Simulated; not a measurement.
# TlBr: response to strain

Take TlBr in the CsCl type structure (space group Pm-3m, No. 221; a = 3.915 Å) as the base. Axes: x, y, z lie along the cube axes.

Strains are applied to the cell and any free atomic positions relax; under biaxial strain the out-of-plane vector relaxes too.

Method: PBEsol (plane waves to 420 eV, PAW, spin-orbit coupling left out).

Notes on the quantities. energy relative to the base: free energy F; pressure: mean of the normal stresses, compression positive.

```tsv
change	energy relative to the base	volume per atom	pressure
base	0 meV/atom	29.99 Å³	0.00 GPa
biaxial strain −2.50 %, plane normal [111], relaxed out of plane	+4.8 meV/atom	29.43 Å³	0.67 GPa
biaxial strain −2.08 %, plane normal [111], relaxed out of plane	+3.3 meV/atom	29.49 Å³	0.56 GPa
biaxial strain −1.25 %, plane normal [111], relaxed out of plane	+1.2 meV/atom	[?]	[?]
biaxial strain −0.83 %, plane normal [111], relaxed out of plane	+0.5 meV/atom	29.75 Å³	0.23 GPa
biaxial strain −0.42 %, plane normal [111], relaxed out of plane	+0.1 meV/atom	29.87 Å³	0.11 GPa
biaxial strain +0.83 %, plane normal [111], relaxed out of plane	+0.5 meV/atom	30.25 Å³	-0.22 GPa
biaxial strain +1.25 %, plane normal [111], relaxed out of plane	+1.2 meV/atom	30.40 Å³	-0.33 GPa
biaxial strain +1.67 %, plane normal [111], relaxed out of plane	+2.1 meV/atom	30.55 Å³	-0.43 GPa
biaxial strain +2.50 %, plane normal [111], relaxed out of plane	+4.6 meV/atom	30.87 Å³	-0.64 GPa
```

Question: Complete the table.

Answer: 
- biaxial strain −1.25 %, plane normal [111], relaxed out of plane, volume per atom: 29.65 Å³
- biaxial strain −1.25 %, plane normal [111], relaxed out of plane, pressure: 0.35 GPa

Stability against distortions was not tested.

The program is an electronic-structure code.
